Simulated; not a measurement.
The parent structure is AlP in the zinc blende structure (space group F-43m, No. 216; a = 5.479 Å). Axes: x, y, z lie along the cube axes.

Level of theory: r2SCAN, without spin-orbit coupling.

For the base:

The band gap is 1.93 eV.

One thing is altered: the cell is stretched by 2.12 % along y with no lateral relaxation; the atoms relax in the strained cell.

### Question
Predict the new band gap.

### Answer
The band gap shrinks by 0.04 eV (1.93 eV → 1.89 eV).

### Question
What does the calculation give for the energy relative to the base after the change?

### Answer
The energy increases by 3.9 meV/atom.

Whether these cells are dynamically stable was not tested.
